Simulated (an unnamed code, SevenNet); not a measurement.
**ZrH2 (I4/mmm, No. 139): c axis length by level of theory**

No measured value is used here.

```
level (code)           value (Å)
---------------------  ---------
SevenNet-0 (SevenNet)      4.400
LDA (unnamed code)               4.310
PBE (unnamed code)               4.417
PBE-D4 (unnamed code)            4.377
r²SCAN (unnamed code)            4.432
```

SevenNet-0, LDA, PBE, PBE-D4, r²SCAN: the relaxation could not lower the start's symmetry, so the cell can be a saddle point above a distorted one. The unnamed code's density-functional and Hartree–Fock values are scalar-relativistic unless marked +SOC, with PAW data made under PBE.

Machine-learned potentials (SevenNet-0) are trained on DFT data, which may include these solids.

The unnamed code is an electronic-structure program.
